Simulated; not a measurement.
Base system: MgO in the rock salt structure (space group Fm-3m, No. 225; a = 4.1592 Å). Axes: x, y, z lie along the cube axes.

All numbers come from LDA (plane waves to 420 eV, PAW, spin-orbit coupling left out).

Strains are applied to the cell and any free atomic positions relax.

One change was made to it. Results:

```tsv
quantity	base	after
pressure (mean of the normal stresses, compression positive)	-0.01 GPa	0.87 GPa
valence-band top at Γ (three highest levels, from the VBM)	0.00, 0.00, 0.00 eV	0.00, 0.00, -0.01 eV
```

Task: What was done to the base?
A. uniaxial strain ε_zz = −1.50 %
B. uniaxial strain ε_zz = −0.50 %
C. uniaxial strain ε_zz = +2.50 %

Result: B, uniaxial strain ε_zz = −0.50 %. For comparison, the valence-band top at Γ in the other runs: uniaxial strain ε_zz = −1.50 % gives 0.00, 0.00, -0.03 eV; uniaxial strain ε_zz = +2.50 % gives 0.00, -0.05, -0.05 eV.

The levels and masses belong to the bands next to the band gap. No phonon test of stability was made.

The program is a quantum-chemistry and plane-wave code.
